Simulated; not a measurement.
## Response to strain in SnS2

Take SnS2 in the CdI2 type structure (space group P-3m1, No. 164; a = 3.661 Å, c = 5.964 Å; layered, stacked along the Cartesian z axis) as the base. Axes: x lies along a and z along c of the hexagonal cell.

Strains are applied to the cell and any free atomic positions relax.

Computed with r2SCAN+rVV10/PAW, scalar-relativistic without spin-orbit coupling.

Candidates:
(a) tensor shear ε_xy = +0.94 %
(b) isotropic strain −2.15 %
(c) uniaxial strain ε_xx = −5.64 %
(d) uniaxial strain ε_xx = +4.16 %

Base values:

```
Property               Value
-------------------  -------
Smallest direct gap  2.23 eV
```

**Question.** Order them by smallest direct gap, highest first.

**Answer.** (b) isotropic strain −2.15 % (2.29 eV), (c) uniaxial strain ε_xx = −5.64 % (2.25 eV), (a) tensor shear ε_xy = +0.94 % (2.21 eV), (d) uniaxial strain ε_xx = +4.16 % (1.89 eV)

Whether these cells are dynamically stable was not tested.
